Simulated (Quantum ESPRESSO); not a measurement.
Checking a run of Quantum ESPRESSO on the (100) slab of AuZn (cut from a parent of space group no. 221; 8 atoms in the cell). The aim is a self-consistent single point with DFT, revPBE, plane waves, PseudoDojo standard norm-conserving (PBE) pseudopotentials.

Cell that was meant: a = 3.0990 Å, b = 3.0990 Å, c = 27.0250 Å, α = 90.00°, β = 90.00°, γ = 90.00°.

Part of the input:

```fortran
 ibrav = 6
 celldm(1) = 5.85620457
 celldm(3) = 8.7206394383
 nat = 7
 ntyp = 2
 ecutwfc = 85
 occupations = 'smearing'
```

Log, with long lists cut:

```
     G-vector sticks info
     --------------------
     sticks:   dense  smooth     PW     G-vecs:    dense   smooth      PW
   [... lines left out ...]
        k(    3) = (   0.0000000   0.4000000   0.0000000), wk =   0.3200000
        k(    4) = (   0.2000000   0.2000000   0.0000000), wk =   0.3200000
        k(    5) = (   0.2000000   0.4000000   0.0000000), wk =   0.6400000
        k(    6) = (   0.4000000   0.4000000   0.0000000), wk =   0.3200000

     Dense  grid:   185463 G-vectors     FFT dimensions: (  36,  36, 300)

     Initial potential from superposition of free atoms

     starting charge     136.9991, renormalised to     137.0000

     negative rho (up, down):  2.917E-05 0.000E+00
     Self-consistent Calculation

     iteration #  1     ecut=    85.00 Ry     beta= 0.20

     Threshold (ethr) on eigenvalues was too large:
     Diagonalizing with lowered threshold

     negative rho (up, down):  2.007E-05 0.000E+00

     total energy              =   -2562.01980695 Ry
     estimated scf accuracy    <       0.31020038 Ry

     iteration #  2     ecut=    85.00 Ry     beta= 0.20

     negative rho (up, down):  1.158E-05 0.000E+00

     total energy              =   -2562.00400563 Ry
     estimated scf accuracy    <       0.10658678 Ry

     iteration #  3     ecut=    85.00 Ry     beta= 0.20

     negative rho (up, down):  8.089E-06 0.000E+00

     total energy              =   -2562.00449621 Ry
     estimated scf accuracy    <       0.16349264 Ry

   [... 13 blocks of this kind left out ...]

     iteration # 17     ecut=    85.00 Ry     beta= 0.20

     total energy              =   -2562.01393474 Ry
     estimated scf accuracy    <          3.9E-09 Ry

     iteration # 18     ecut=    85.00 Ry     beta= 0.20
     End of self-consistent calculation

   [... 8 lines left out ...]

   [... 8 lines left out ...]

     the Fermi energy is     5.7050 ev

!    total energy              =   -2562.01393474 Ry
     estimated scf accuracy    <          5.0E-11 Ry
     smearing contrib. (-TS)   =      -0.00042396 Ry
     internal energy E=F+TS    =   -2562.01351078 Ry

     convergence has been achieved in  18 iterations

     Forces acting on atoms (cartesian axes, Ry/au):

     atom    1 type  1   force =     0.00000000    0.00000000    0.00568573
     atom    2 type  1   force =     0.00000000    0.00000000   -0.00215608
     atom    3 type  1   force =     0.00000000    0.00000000    0.00213571
     atom    4 type  1   force =     0.00000000    0.00000000   -0.00569779
   [... lines left out ...]

     Total force =     0.037983     Total SCF correction =     0.000035

          total   stress  (Ry/bohr**3)                   (kbar)     P=       33.72
   0.00028038   0.00000000   0.00000000           41.25        0.00        0.00
   0.00000000   0.00028038   0.00000000            0.00       41.25        0.00
   0.00000000   0.00000000   0.00012689            0.00        0.00       18.67

   JOB DONE.
```

Is anything amiss in this input, and did it matter?

The run is not sound. The fault is an atom count that does not match the list of atoms. The program trusts the stated count: too many runs off the end of the list, too few drops the atoms past the count, here the last Au, with only a warning in the log. To fix it, make the count match the list. The run converged in 18 iterations without an error; against the sound input the largest force goes from 0.604 to 0.673 eV/Å. The full log also holds: “Warning: card AU    0.00000000    0.00000000    0.70397800 ignored”.

The sound input it was made from differs as follows (other fixes are possible):
```diff
- nat = 7
+ nat = 8
```

With that input, the run converged in 20 iterations: free energy E − TS -38891.6052 eV; Fermi level (on the code's own zero) 6.97 eV; pressure averaged over the cell with its vacuum 3.78 GPa; largest force (vector length) 0.604 eV/Å (DFT, revPBE, plane waves, PseudoDojo standard norm-conserving (PBE) pseudopotentials).

On the sound input: the starting cell has typed, rounded lattice constants, without a prior relaxation at this level. The slab is cut from that crystal, and its faces are unrelaxed. Its lattice was rescaled in the plane by a random factor within 2.5 % of one. The two faces of this cut differ, and no dipole correction was used. Without a gap this mesh is coarse (it stands for a supercell whose shortest in-plane vector is 15 Å).
